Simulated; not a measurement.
A thermal frame of MoSi2 (C11b type), cell Si36Mo18, begun in the crystal structure, held near 2 GPa [in the run: it stayed crystalline; mean temperature 303 K (target 300 K); density 6.21 g/cm³], from MD with PBE at 300 K. All values below come from PBE (plane waves, PAW).

```yaml
plane_wave_cutoff: 420 eV
k-points: 2x2x2 mesh shifted by half a step
Fermi-Dirac width: 0.086 eV
spin: not polarised; no spin-orbit coupling
```

A check of the k-sampling: on the last frame of the same run a denser mesh moved the PBE forces by 0.048 eV/Å rms, the static pressure by 0.12 GPa and the free energy by 3 meV/atom.

```xyz
54
Lattice="9.6599 0.0000 0.0000 0.0000 9.6451 0.0000 0.0000 0.0000 7.8571" Properties=species:S:1:pos:R:3:forces:R:3 pbc="T T T"
Si    1.7833    1.4688    1.3310  -1.442   0.570   0.961
Si    0.0958   -0.0365    2.8082  -0.365   0.343  -0.834
Si   -0.0221   -0.1550    5.3457   0.380   1.015  -0.253
Si    1.6105    1.6225    6.6184  -0.109  -0.458   0.367
Mo    0.0363   -0.0162    0.0659  -0.264   0.071   0.372
Mo    1.6493    1.5956    3.9845  -0.230  -0.247   0.869
Si    1.6815    4.7799    1.4406  -0.452  -0.045  -0.692
Si   -0.0673    3.1555    2.7075   0.882   0.089  -0.069
Si    0.0754    3.2343    5.3272  -0.576  -0.494  -0.490
Si    1.5642    4.8425    6.5885   0.724  -0.163   1.045
Mo    0.0325    3.2638    0.0686  -0.212  -0.851   0.081
Mo    1.6315    4.8443    3.9917  -0.170  -0.682   0.759
Si    1.6920    7.9939    1.3732  -0.252   0.326   0.444
Si    0.0407    6.4614    2.6821   0.214  -0.491   0.363
Si   -0.0699    6.3686    5.3258   1.173   0.453  -0.815
Si    1.6816    7.9964    6.6593  -0.149   0.268   0.106
Mo    0.0579    6.4620    0.0891  -0.176  -0.559  -0.104
Mo    1.6519    7.9797    4.0639   0.235   0.524  -0.464
Si    4.8550    1.6154    1.3974   0.035  -0.368   0.217
Si    3.3159   -0.0646    2.8042  -0.214   0.022  -0.362
Si    3.2421   -0.0378    5.3136  -0.063   0.001   0.363
Si    4.8592    1.6285    6.6666  -0.017  -0.107   0.445
Mo    3.2624   -0.0789    0.1213   0.405   0.328  -0.540
Mo    4.8630    1.5974    4.1318  -0.605  -0.183  -1.868
Si    4.8137    4.7778    1.4457   0.534  -0.033   0.019
Si    3.2363    3.1880    2.7648  -0.124  -0.053   0.216
Si    3.2738    3.1353    5.3888  -0.166   0.698  -0.462
Si    4.8250    4.7920    6.7905   0.182   0.107  -1.134
Mo    3.2195    3.1193    0.1810   0.287   1.276  -1.317
Mo    4.8323    4.7822    4.0817   0.247   0.113  -0.324
Si    4.9012    8.0169    1.3818  -0.368  -0.126   0.238
Si    3.2891    6.3741    2.7380  -0.047   0.347   0.358
Si    3.1917    6.3930    5.3548   0.806  -0.197  -0.170
Si    4.9524    8.0015    6.6409  -0.557  -0.363   0.382
Mo    3.2818    6.4330    0.1516  -0.304  -0.873  -0.653
Mo    4.9606    7.9521    4.0702  -1.329   0.676  -0.427
Si    8.0138    1.5986    1.3938   0.723  -0.273  -0.398
Si    6.4478   -0.0871    2.7218   0.288   0.515   0.357
Si    6.2951    0.0496    5.3299   1.605  -0.601   0.225
Si    8.0383    1.5219    6.6336   0.336   0.619   0.296
Mo    6.4281    0.0098    0.1005   0.814  -0.714   0.024
Mo    8.0188    1.6012    4.0366   1.084  -0.746  -0.302
Si    8.1059    4.8558    1.3143  -0.064  -0.547   0.738
Si    6.4933    3.1370    2.7067  -0.516   0.618   0.112
Si    6.5571    3.2452    5.2389  -0.701  -0.106   1.275
Si    8.1175    4.9247    6.6475  -0.407  -1.606   0.436
Mo    6.4257    3.2025    0.1067   0.749  -0.026  -0.011
Mo    8.0665    4.8082    3.9586   0.545  -0.013   0.704
Si    8.1103    8.0527    1.4284  -0.087   0.098  -0.792
Si    6.4924    6.3939    2.7237  -0.284  -0.241   0.088
Si    6.5590    6.3477    5.3220  -1.114   0.305  -0.082
Si    8.1061    7.9578    6.6347  -0.540   0.759   0.671
Mo    6.4875    6.3883    0.1693   0.067   0.617  -1.307
Mo    8.1142    7.9828    3.9528  -0.409   0.406   1.335
```

free energy on this k-sampling (the code's own zero, frozen cores included): -112122.4 eV
static pressure (no kinetic part): 1.64 GPa
rms force component: 0.592 eV/Å
largest force: 1.97 eV/Å on atom 24

Static stress tensor (GPa, compression positive):
```
 1.28  -0.39  -0.08
-0.39   1.94  -0.15
-0.08  -0.15   1.69
```
